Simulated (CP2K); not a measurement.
A user runs CP2K on MoCl5 (P-1, 12 atoms in the cell) and asks whether the run is sound. The aim is a self-consistent single point with DFT PBEsol, GPW, DZVP-MOLOPT-SR-GTH basis, GTH-PBE potentials (GTH_POTENTIALS).

Cell that was meant: a = 6.0740 Å, b = 6.5941 Å, c = 9.0480 Å, α = 108.42°, β = 90.81°, γ = 116.12°.

Part of the input:

```
    &END QS
    &MGRID
      CUTOFF 500
      REL_CUTOFF 10
      NGRIDS 5
    &END MGRID
    &SCF
```

The program printed (abridged):

```
 GLOBAL| Method name                                                        CP2K
   [... lines left out ...]
                           98                98.000                        1.000

 Number of electrons:                                                         98
 Number of occupied orbitals:                                                 49
 Number of molecular orbitals:                                                65

 Number of orbital functions:                                                182
 Number of independent orbital functions:                                    182
 SCF WAVEFUNCTION OPTIMIZATION

  Step     Update method      Time    Convergence         Total energy    Change
     1 NoMix/Diag. 0.30E+00      -     2.10266923      -286.6794177038 -2.87E+02
     2 Broy./Diag. 0.30E+00      -     0.13206015      -291.0794156931 -4.40E+00
     3 Broy./Diag. 0.30E+00      -     0.45620180      -289.5551887614  1.52E+00
     4 Broy./Diag. 0.30E+00      -     0.26680802      -286.4276429250  3.13E+00
     5 Broy./Diag. 0.30E+00      -     0.09424092      -288.0673234244 -1.64E+00
     6 Broy./Diag. 0.30E+00      -     0.00659720      -286.9798239507  1.09E+00
   [... 18 lines left out ...]
    25 Broy./Diag. 0.30E+00      -     0.00000106      -286.5414719912 -7.93E-06
    26 Broy./Diag. 0.30E+00      -     0.00000172      -286.5414750230 -3.03E-06
    27 Broy./Diag. 0.30E+00      -     0.00000160      -286.5414763949 -1.37E-06
    28 Broy./Diag. 0.30E+00      -     0.00000032      -286.5414755398  8.55E-07
  *** SCF run converged in    28 steps ***

  Overlap energy of the core charge distribution:               0.00000000015916
  Self energy of the core charge distribution:               -594.30316256752030
  Core Hamiltonian energy:                                    134.11214751467324
  Hartree energy:                                             217.64327320983338
  Exchange-correlation energy:                                -43.98795800774255
  Smearing free energy correction:                             -0.00577568876578
  Fermi energy:                                                 0.08766420354242

  Total energy:                                              -286.54147553984791

                     Mulliken Population Analysis

   [... lines left out ...]
 STRESS|                        x                   y                   z
 STRESS|      x        2.42559427976E+05   7.56946045226E+03   3.01472776946E+04
 STRESS|      y        7.56946045226E+03   3.36985430435E+05   2.16533329090E+04
 STRESS|      z        3.01472776946E+04   2.16533329090E+04   1.07664194124E+05
 STRESS| 1/3 Trace                                             2.29069684178E+05
```

### Question
Is anything amiss in this input, and did it matter?

### Answer
The run is not sound. The fault is a REL_CUTOFF that is too low. It decides which level of the multigrid each product of Gaussians is mapped onto, so at 10 Ry sharp Gaussians land on grids too coarse for them, although CUTOFF (the finest grid) is unchanged. To fix it, restore REL_CUTOFF. The run converged in 28 iterations without an error; against the sound input the free energy goes down by 1.43 eV/atom, the pressure goes from -0.05 to 22.91 GPa and the largest force goes from 0.352 to 10.52 eV/Å.

An input that runs soundly differs in these lines (not the only fix; some lines may just follow from the change or write a value another way):
```diff
-      REL_CUTOFF 10
+      REL_CUTOFF 60
```

With that input, the run converged in 23 iterations: free energy E − TS -7780.0154 eV; Fermi level (on the code's own zero) 2.88 eV; pressure -0.05 GPa; largest force (vector length) 0.352 eV/Å (DFT PBEsol, GPW, DZVP-MOLOPT-SR-GTH basis, GTH-PBE potentials (GTH_POTENTIALS)).

On the sound input: the starting cell comes from a database of published, mostly measured structures (it also holds non-ambient and calculated ones), without a prior relaxation at this level. Spin polarisation is off, though Mo(V) has one d electron and carries a moment in this compound, so the values are those of a non-magnetic state. Values carry the incompleteness of an atom-centred basis. The potentials were made for another functional than the one used. Without a gap this mesh is coarse (it stands for a supercell whose shortest vector is 18 Å).
